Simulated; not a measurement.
**Ag2O, response to strain**

Take Ag$_{2}$O (space group Pn-3m, No. 224) as the base.

```xyz
6
Lattice="4.8124 0.0000 0.0000 0.0000 4.8124 0.0000 0.0000 0.0000 4.8124" Properties=species:S:1:pos:R:3 pbc="T T T"
Ag     3.6093     1.2031     3.6093
Ag     1.2031     3.6093     3.6093
Ag     3.6093     3.6093     1.2031
Ag     1.2031     1.2031     1.2031
O      0.0000     0.0000     0.0000
O      2.4062     2.4062     2.4062
```

Cartesian axes are those of the cell as printed.

Strains are applied to the cell and any free atomic positions relax.

All numbers come from PBE (plane waves to 420 eV, PAW, no spin-orbit coupling).

Notes on the quantities. energy relative to the base: free energy F; pressure: mean of the normal stresses, compression positive.

```csv
variant,energy relative to the base,pressure,volume per atom
base,0 meV/atom,0.0 GPa,18.58 Å³
uniaxial strain ε_zz = −3.00 %,+3.9 meV/atom,2.3 GPa,18.02 Å³
uniaxial strain ε_zz = −2.40 %,…,1.8 GPa,18.13 Å³
uniaxial strain ε_zz = −1.80 %,…,…,18.24 Å³
uniaxial strain ε_zz = −1.20 %,+0.6 meV/atom,…,18.35 Å³
uniaxial strain ε_zz = −0.60 %,+0.1 meV/atom,0.4 GPa,18.46 Å³
```

Problem. Some entries are withheld; estimate them.

Solution. 
- uniaxial strain ε_zz = −2.40 %, energy relative to the base: +2.5 meV/atom
- uniaxial strain ε_zz = −1.80 %, energy relative to the base: +1.4 meV/atom
- uniaxial strain ε_zz = −1.80 %, pressure: 1.3 GPa
- uniaxial strain ε_zz = −1.20 %, pressure: 0.9 GPa

No phonon test of stability was made. PBE gives the base no band gap, though Ag$_{2}$O is a closed-shell semiconductor. The final runs are not spin-polarised.

The program is a quantum-chemistry and plane-wave code.
